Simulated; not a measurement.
A 65-atom cell of Ag interstitial in silicon, charge +1, off equilibrium (a step of a relaxation). The numbers are results of PBE, PAW (plane waves to 420 eV), not measurements. 2×2×2 shifted k-points, no spin polarisation. The relaxation began from host sites, with small random moves. Other starts of this defect can end lower.

```
65
Lattice="10.940 0.000 0.000 0.000 10.940 0.000 0.000 0.000 10.940" Properties=species:S:1:pos:R:3 pbc="T T T"
Si    -0.099    -0.092    -0.061
Si    -0.169     2.796     2.662
Si     1.274     1.303     1.171
Si     1.293     4.292     4.189
Si     2.816    -0.159     2.672
Si     2.724     2.721    -0.035
Si     4.294     1.286     4.176
Si     4.059     4.055     1.413
Si     0.041     0.039     5.426
Si    -0.005     2.730     8.216
Si     1.381     1.378     6.864
Si     1.370     4.107     9.556
Si     2.734    -0.008     8.216
Si     2.809     2.796     5.625
Si     4.109     1.367     9.557
Si     4.179     4.183     6.880
Si     0.021     5.502    -0.037
Si    -0.004     8.191     2.736
Si     1.369     6.848     1.362
Si     1.384     9.544     4.086
Si     2.722     5.498     2.749
Si     2.734     8.194    -0.015
Si     4.109     6.850     4.100
Si     4.184     9.523     1.287
Si    -0.095     5.529     5.565
Si    -0.008     8.224     8.188
Si     1.366     6.852     6.856
Si     1.368     9.556     9.561
Si     2.735     5.485     8.213
Si     2.733     8.191     5.474
Si     4.105     6.816     9.593
Si     4.084     9.531     6.875
Si     5.506     0.016    -0.036
Si     5.505     2.719     2.746
Si     6.853     1.367     1.357
Si     6.852     4.108     4.099
Si     8.190    -0.009     2.734
Si     8.193     2.736    -0.021
Si     9.539     1.376     4.089
Si     9.527     4.180     1.282
Si     5.530    -0.096     5.561
Si     5.482     2.735     8.212
Si     6.848     1.368     6.854
Si     6.814     4.107     9.590
Si     8.220    -0.010     8.182
Si     8.191     2.732     5.474
Si     9.549     1.366     9.553
Si     9.533     4.080     6.876
Si     5.431     5.431     0.037
Si     5.486     8.191     2.731
Si     6.819     6.814     1.361
Si     6.850     9.551     4.101
Si     8.197     5.482     2.732
Si     8.183     8.181    -0.004
Si     9.555     6.848     4.100
Si     9.533     9.531     1.387
Si     5.505     5.503     5.449
Si     5.471     8.180     8.226
Si     6.856     6.854     6.839
Si     6.856     9.565     9.552
Si     8.183     5.471     8.226
Si     8.223     8.220     5.474
Si     9.570     6.854     9.553
Si     9.608     9.606     6.799
Ag     2.127     2.166     3.310
```

**Question.** Which atoms (counted from 1) feel the largest forces, and how much energy is released by the end of this relaxation?

**Answer.** 
| atom | Fx | Fy | Fz | size (eV/Å) |
|---|---|---|---|---|
| Si7 | -0.43 | 0.05 | -0.05 | 0.43 |
| Si3 | 0.10 | -0.06 | 0.33 | 0.35 |
| Si5 | -0.16 | 0.29 | 0.07 | 0.34 |
| Ag65 | 0.28 | -0.09 | -0.04 | 0.29 |
| Si4 | 0.00 | -0.27 | -0.04 | 0.28 |
| Si14 | -0.08 | -0.08 | -0.19 | 0.22 |
Relaxation lowers the energy by 0.38 eV.
